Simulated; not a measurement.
# A computed series for Ta: pressure series

The parent structure is Ta in the bcc (W type) structure (space group Im-3m, No. 229; a = 3.282 Å).

Cell and atoms are relaxed at each pressure.

Level of theory: PBEsol (plane waves to 420 eV, PAW, no SOC), earlier PAW set.

Notes on the quantities. enthalpy: H = E + PV relative to the base's energy.

```tsv
case	density	shortest interatomic distance	enthalpy
base	17.00 g/cm³	2.842 Å	–
pressure −2 GPa	16.83 g/cm³	2.852 Å	-0.22 eV/atom
pressure −1 GPa	16.92 g/cm³	2.847 Å	-0.11 eV/atom
pressure 0.9 GPa	…	2.838 Å	+0.10 eV/atom
pressure 2.1 GPa	17.17 g/cm³	2.833 Å	+0.23 eV/atom
pressure 4.5 GPa	17.36 g/cm³	2.823 Å	+0.49 eV/atom
pressure 9 GPa	17.69 g/cm³	2.805 Å	+0.97 eV/atom
pressure 15 GPa	18.12 g/cm³	…	+1.60 eV/atom
pressure 22.5 GPa	18.63 g/cm³	2.757 Å	+2.37 eV/atom
pressure 30 GPa	19.10 g/cm³	2.734 Å	+3.11 eV/atom
```

Q: What belongs in the blanks?

A: 
- pressure 0.9 GPa, density: 17.07 g/cm³
- pressure 15 GPa, shortest interatomic distance: 2.782 Å

Load acts through the strain it causes; cell and atoms are relaxed under it. Stability against distortions was not tested. No other phases were tried under pressure. The final runs are not spin-polarised.

The program is an electronic-structure code.
